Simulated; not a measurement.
# Be12Mo (space group I4/mmm, No. 139; ThMn12 structure type)

Space group I4/mmm (No. 139); a = b = 7.1821 Å, c = 4.1825 Å, α = β = γ = 90.00°

```csv
atom,site,symmetry,x,y,z
Be,8j,m2m.,0.0000,0.2107,0.5000
Be,8i,m2m.,0.0000,0.3504,0.0000
Be,8f,..2/m,0.2500,0.2500,0.2500
Mo,2a,4/mmm,0.0000,0.0000,0.0000
```
(The calculation used a cell of 13 atoms; values per cell refer to that cell.)

Level of theory: PBEsol (plane waves to 420 eV, PAW, no SOC). Settings: 10×10×10 k-points, 0.05 eV Fermi–Dirac smearing.

```json
{
  "volume_per_atom": "8.30 Å³",
  "density": "3.14 g/cm³",
  "band_gap": "zero",
  "total_energy": "-460.250 eV/atom (σ→0; compares only within this code and set-up)"
}
```

No phonon test of stability was made. The final runs are not spin-polarised.

The program is an electronic-structure code.
